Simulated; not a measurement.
Adsorption energy and surface dipole of O2 on the 1x1 (100) surface of beta Ga2O3 (cut with top plane Ga + 2 O), one in a 2x1 cell, started at the site 'top O', worked from the runs' numbers; total energies count from the potentials' own zero.

Host crystal: beta Ga2O3, with a band gap (PBE, scalar-relativistic without spin-orbit coupling).

All values below come from PBE with D3(BJ) dispersion (plane waves to 420 eV, PAW).

Model: 42-atom slab, 10.2 Å thick at the start under the adsorbate (thin: gaps and levels are the slab's own), 3x4x1 mesh, Fermi-Dirac 0.01 eV, dipole correction, 20 atoms held, the rest relaxed; no symmetry held; spin-polarised from one start with parallel moments (other orders not tried), ending with about 2.0 μB a cell; orders that need a larger cell were not tried, no spin-orbit, no U. At the end no host atom lies within bonding distance. In D3-corrected PBE it is, or lies within 0.03 eV of, the lowest of the starts that converged.

```tsv
quantity	value
slab with the adsorbate	-75294.766 eV
clean slab, same cell and mesh	-74164.705 eV
reference, O2(g)	-1129.944 eV
area of the cell	36.24 Å²
change of the step from the bottom to the top vacuum level	-0.218 eV
```

What is the adsorption energy against this reference?

E(slab + adsorbate) − E(slab) − E(reference) = -0.12 eV, so in this state the adsorbate is more stable than in the reference, at a coverage of 2.76 a nm².

What dipole does adsorption add to the slab along the outward normal (Helmholtz relation, ε₀ = 0.005526 e/(V·Å))?

p = −ε₀·A·ΔV = 0.044 e·Å = 0.21 D; its positive end points to the vacuum, which lowers the vacuum level.
